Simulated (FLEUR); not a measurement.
FLEUR run on BAs (R3m, 2 atoms in the cell): self-consistent single point

Method: FLEUR with PBE, all-electron FLAPW (FLEUR), scalar-relativistic valence.

The input file:

Input of the input generator:

```
BAs
&input film=f /
-0.0000000000 4.5028961015 4.5028961015
4.5028961015 -0.0000000000 4.5028961015
4.5028961015 4.5028961015 -0.0000000000
1.0
1.0 1.0 1.0

2
5 0.0060570000 0.0060570000 0.0060570000
33 0.2500000000 0.2500000000 0.2500000000

&comp jspins=1 /
&kpt div1=4 div2=4 div3=4 gamma=t /
&end /
```

```xml
<?xml version="1.0" encoding="UTF-8" standalone="no"?>
<fleurInput fleurInputVersion="0.39">
   <comment>
      BAs                                                                                                 
   </comment>
   <calculationSetup>
      <cutoffs Kmax="4.7" Gmax="14.1" GmaxXC="14.1" numbands="0"/>
      <scfLoop itmax="60" minDistance="0.00001" maxIterBroyd="99" imix="Anderson" alpha="0.05" precondParam="0.0" spinf="2.0"/>
      <coreElectrons ctail="T" frcor="F" kcrel="0" coretail_lmax="0"/>
      <xcFunctional name="pbe" relativisticCorrections="F"/>
      <magnetism jspins="1"/>
      <soc l_soc="F" theta="0.0" phi="0.0" spav="F"/>
      <expertModes spex="0" secvar="F"/>
      <geometryOptimization l_f="T" forcealpha="1.0" forcemix="BFGS" epsdisp="0.00001" epsforce="0.00001"/>
      <ldaU l_linMix="F" mixParam="0.05" spinf="1.0"/>
   </calculationSetup>
   <cell>
      <bzIntegration valenceElectrons="18.0" mode="hist" fermiSmearingEnergy="0.00073499">
         <kPointListSelection listName="default-1"/>
         <!-- k-points included here -->
         <xi:include xmlns:xi="http://www.w3.org/2001/XInclude" href="kpts.xml"> </xi:include>
      </bzIntegration>
      <!-- symmetry operations included here -->
      <xi:include xmlns:xi="http://www.w3.org/2001/XInclude" href="sym.xml"> </xi:include>
      <bulkLattice scale="1.0">
         <bravaisMatrix>
            <row-1>    0.0000000000000000     4.5028961015000002     4.5028961015000002</row-1>
            <row-2>    4.5028961015000002     0.0000000000000000     4.5028961015000002</row-2>
            <row-3>    4.5028961015000002     4.5028961015000002     0.0000000000000000</row-3>
         </bravaisMatrix>
      </bulkLattice>
   </cell>
   <atomSpecies>
      <species name="Boron (B)" element="B" atomicNumber="5">
         <mtSphere radius="1.28" gridPoints="443" logIncrement="0.023"/>
         <atomicCutoffs lmax="6" lnonsphr="4"/>
         <electronConfig flipSpins="F">
            <coreConfig>(1s1/2)</coreConfig>
            <valenceConfig>(2s1/2) (2p1/2) (2p3/2)</valenceConfig>
            <stateOccupation state="(2p1/2)" spinUp="0.1666666666667" spinDown="0.1666666666667"/>
            <stateOccupation state="(2p3/2)" spinUp="0.3333333333333" spinDown="0.3333333333333"/>
         </electronConfig>
         <energyParameters s="2" p="2" d="3" f="4"/>
      </species>
      <species name="Arsenic (As)" element="As" atomicNumber="33">
         <mtSphere radius="2.27" gridPoints="783" logIncrement="0.016"/>
         <atomicCutoffs lmax="8" lnonsphr="6"/>
         <electronConfig flipSpins="F">
            <coreConfig>(1s1/2) (2s1/2) (2p1/2) (2p3/2) (3s1/2) (3p1/2) (3p3/2)</coreConfig>
            <valenceConfig>(4s1/2) (3d3/2) (3d5/2) (4p1/2) (4p3/2)</valenceConfig>
            <stateOccupation state="(4p1/2)" spinUp="0.5" spinDown="0.5"/>
            <stateOccupation state="(4p3/2)" spinUp="1.0" spinDown="1.0"/>
         </electronConfig>
         <energyParameters s="4" p="4" d="3" f="4"/>
      </species>
   </atomSpecies>
   <atomGroups>
      <atomGroup species="Boron (B)">
         <relPos label="                   1">.0060570000 .0060570000 .0060570000</relPos>
         <force calculate="T" relaxXYZ="TTT"/>
      </atomGroup>
      <atomGroup species="Arsenic (As)">
         <relPos label="                   2">1.000/4.000 1.000/4.000 1.000/4.000</relPos>
         <force calculate="T" relaxXYZ="TTT"/>
      </atomGroup>
   </atomGroups>
   <output dos="F" band="F" slice="F">
      <checks vchk="F" cdinf="F"/>
      <bandDOS minEnergy="-.5*Htr" maxEnergy="0.5*Htr" sigma="0.015" storeEVData="T"/>
      <vacuumDOS vacdos="F" integ="F" star="F" nstars="0" locx1="0.0" locy1="0.0" locx2="0.0" locy2="0.0" nstm="0" tworkf="0.0"/>
      <unfoldingBand unfoldBand="F" supercellX="1" supercellY="1" supercellZ="1"/>
      <plotting iplot="0" polar="F">
         <plot TwoD="T" vec1="  1.0  0.0  0.0" vec2="  0.0  1.0  0.0" vec3="  0.0  0.0  1.0" zero="  0.0  0.0  0.0" file="plot"/>
      </plotting>
      <chargeDensitySlicing numkpt="0" minEigenval="0.0" maxEigenval="0.0" nnne="0" pallst="F"/>
      <specialOutput eonly="F"/>
      <magneticCircularDichroism mcd="F" energyLo="-10.0" energyUp="0.0"/>
   </output>
  <!-- We include the file relax.xml here to enable relaxations (see documentation) -->
  <xi:include xmlns:xi="http://www.w3.org/2001/XInclude" href="relax.xml"> <xi:fallback/> </xi:include>
</fleurInput>
```

The program printed (abridged):

```
      Welcome to FLEUR        (www.flapw.de)
      MaX-Release 8.1          (www.max-centre.eu)

 ========== k-point set info ==========
 Selected k-point list: default-1
 k-point list type: mesh
 4 x 4 x 4
 Number of k points: 13

 ------------Calculation Setup---------------------------
 Number of basis functions:          332
 Iteration:     1   Distance:      13.59405414 me/bohr^3
 Iteration:     2   Distance:      12.36859836 me/bohr^3
 Iteration:     3   Distance:       5.73236512 me/bohr^3
 Iteration:     4   Distance:       2.25568773 me/bohr^3
 Iteration:     5   Distance:       1.66345735 me/bohr^3
 Iteration:     6   Distance:       0.26710949 me/bohr^3
   [... 4 lines left out ...]
 Iteration:    11   Distance:       0.00173934 me/bohr^3
 Iteration:    12   Distance:       0.00040936 me/bohr^3
 Iteration:    13   Distance:       0.00006576 me/bohr^3
 Iteration:    14   Distance:       0.00005873 me/bohr^3
 Iteration:    15   Distance:       0.00000979 me/bohr^3
 Reset of history

 Run finished successfully
 Stop message:
   Structural relaxation: new displacements generated

[file out, last iteration]
             iter=     16
          p o t e n t i a l   g e n e r a t o r
[...]
          integral of pseudo charge density inside the slab=        0.000000   0.000000
     coulomb potential in the interstitial region:
          density-coulomb potential integrals
          total density-coulomb potenti    -3536.0620875992
          density-effective potential integrals for spin  1
          total density-effective poten   -3.6504558634E+03
          charge density-energy density integrals
          total charge density-energy d   -8.7974415917E+01
 Updated energy parameters for spin:           1
  Atom    1 2s branch from -6.04 to  4.34 htr. ; e_l = -0.3552
  Atom    1 2p branch from -9.99 to  3.08 htr. ; e_l = -0.2047
  Atom    1 3d branch from -9.99 to  7.94 htr. ; e_l = -0.0137
  Atom    1 4f branch from -9.99 to 13.07 htr. ; e_l =  0.1459
  Atom    2 4s branch from -6.49 to  0.65 htr. ; e_l = -0.1401
  Atom    2 4p branch from -4.41 to  1.33 htr. ; e_l =  0.1205
  Atom    2 3d branch from -9.99 to -0.98 htr. ; e_l = -0.9860
  Atom    2 4f branch from -9.99 to  3.34 htr. ; e_l =  0.5044
[...]
 fermi energy and band-weighting factors:
at   0.00000   0.00000   0.00000   k-weight:    0.015625
   15 eigenvalues :
   -0.997273   -0.997040   -0.997040   -0.996214   -0.996214   -0.249341    0.316576    0.340046
    0.340046    0.451109    0.451109    0.472799    0.495337    0.676969    0.883050
   [... 2 blocks of this kind left out ...]

[...]
FERMIE:
          first approx. to ef    (T=0)  :   0.340046 htr   (energy of the highest occ. eigenvalue)
          number of occ. states  (T=0)  :        117
          first approx. to seigv (T=0)  :  -9.326530 htr
          sum of weights of occ. states :   9.000000
          sum of semicore charge        :   0.000000 e
FERHIS:  Fermi-Energy by histogram:
          bandgap                     :   0.055192 htr
          charge neutrality (T=0)     :   0.000000    (zero if the highest occ. eigenvalue is "entirely" occupied)
          no eigenvalues within 8 tkb of ef reverts to the t=0 k method.
          number of occ. states       :       117
          sum of the valence weights  :    9.000000
          entropy         :   0.000000 *kb htr/K =   0.00000 htr/K
          sum of val. single particle energies:        -9.3265299044 htr
 Direct bandgap for spin            1 :   0.11106320411955684       Htr
 at k-point            1  with k-vector    0.0000000000000000        0.0000000000000000        0.0000000000000000
          valence density: spin= 1
[...]
     l-like charge
     atom     s        p        d        f        total
 -->  1    0.27642  0.55362  0.00644  0.00034    0.83686
 -->  2    1.28009  2.05438 10.03566  0.02050   13.39717
          total charge for spin  1=   18.000000
          interst. charge =       3.765967
          mt charge=              0.836858   13.397175
          total charge  =   18.000000
          z=  5.     r(1)=  0.492235E-04     dx= 0.023000     m.t.index= 443
               n    l     j    energy       weight
               1.   0.   0.5   -6.0711      2.0000
          atom type    1  (spin 1)
          kinetic energy=  0.216984367300E+02     sum of the eigenvalues= -0.121421748292E+02
          0.00236329  electrons lost from core.
          z= 33.     r(1)=  0.835860E-05     dx= 0.016000     m.t.index= 783
               n    l     j    energy       weight
               1.   0.   0.5 -430.0480      2.0000
               2.   0.   0.5  -54.1157      2.0000
               2.   1.   0.5  -48.2938      2.0000
               2.   1.   1.5  -46.9502      4.0000
               3.   0.   0.5   -6.4933      2.0000
               3.   1.   0.5   -4.5377      2.0000
               3.   1.   1.5   -4.3532      4.0000
          atom type    2  (spin 1)
          kinetic energy=  0.213013473500E+04     sum of the eigenvalues= -0.129219073494E+04
          0.00032041  electrons lost from core.
          total charge for spin  1=   38.000000
          interst. charge =       3.768631
          mt charge=              2.834496   31.396873
          total charge  =   38.000000
          zc=    38.000000     qfix=    1.000000
     t o t a l  e n e r g y
          sum of eigenvalues =             -1313.6594396770
          density-coulomb potential int    -3536.0620875992
          density-effective potential i    -3650.4558634453
          charge density-ex.-corr.energ      -87.9744159172
          el.-nucl. inter. diff. m.t.         25.9810587909
          Madelung term for atom type:        -3.7532714289
          el.-nucl. inter. diff. m.t.       2721.8856907352
          Madelung term for atom type:       -15.0867904766
 ---->    total energy=                    -2285.9158473802 htr
 ---->    (input%tkb*entropy) TS=              0.0000000000 htr
 ---->    free energy=                     -2285.9158473802 htr
      extrapolation for T->0
 ---->    total electron energy=           -2285.9158473802 htr
 ***** TOTAL FORCES ON ATOMS *****
 TOTAL FORCE FOR ATOM TYPE=  1  X=  0.055   Y=  0.055   Z=  0.055
                       FX_TOT=-0.011843 FY_TOT=-0.011843 FZ_TOT=-0.011843
 TOTAL FORCE FOR ATOM TYPE=  2  X=  2.251   Y=  2.251   Z=  2.251
                       FX_TOT= 0.011811 FY_TOT= 0.011811 FZ_TOT= 0.011811
```

The run converged in 15 iterations. FLEUR gives forces in its relaxation mode, with a further iteration, so its stop message speaks of a relaxation.

The starting cell has typed, rounded lattice constants, without a prior relaxation at this level. Its lattice was rescaled by up to half a per cent. One atom was moved a little off its site on purpose. Values depend on the basis (sphere radii, cutoffs, local orbitals), which need not be converged.

These are the values that this program gave, and no reference: the default basis lacks the next d shell.
